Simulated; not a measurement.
## Defect calculation: Cd on the Li site (Cd_Li) in rock-salt LiF

Computed with PBE, PAW (plane waves to 420 eV). The supercell holds 64 host sites (2×2×2 repeats of the unit cell), with a 2×2×2 shifted k-point sampling for the final energies. Site at the start: the Li site. Energies of charged states are corrected for periodic images (point charge plus alignment at distant sites). Dielectric constants: PBE linear response of the host. Host gap at this level: 8.83 eV. These values are not converged in cell size to better than tenths of an eV. Levels are measured in PBE's own, too narrow, gap. Spin–orbit coupling is left out. Each state is the lowest found from its start.

Formation energies E_f are given with the Fermi level at the valence-band maximum. Chemical conditions: F-rich (Δμ(Li) = -5.89 eV, Δμ(Cd) = -6.53 eV, bounded by CdF2 (Fm-3m); only phases computed here count, gases as isolated molecules at 0 K); Li-rich (Δμ(Li) = 0.00 eV, Δμ(Cd) = -0.52 eV, bounded by LiCd (Fd-3m); only phases computed here count, gases as isolated molecules at 0 K). Reference phases: Cd: hcp Cd, Li: bcc Li.

| charge | moment (μB) | point group | largest move off a lattice site (Å) | image correction with alignment (eV) | E_f, F-rich (eV) | E_f, Li-rich (eV) |
|---|---|---|---|---|---|---|
| +1† | not spin-polarised | – | 0.15 | 0.84 | – | – |
| 0 | 1.0 | Oh | 0.27 | 0.00 | 7.07 | 6.96 |
| −1† | not spin-polarised | – | 0.59 | -0.40 | – | – |

† Not settled in this cell, so no level is given: charge +1: a large or scattered potential alignment; charge −1: a large or scattered potential alignment.

Point groups are those of the whole cell at tolerances of 0.03 and 0.1 Å ("near" where only the looser one holds); none is given for unsettled states.

Flagged in the runs: a doubtful potential alignment.

All states together cost very roughly 26 core-minutes.
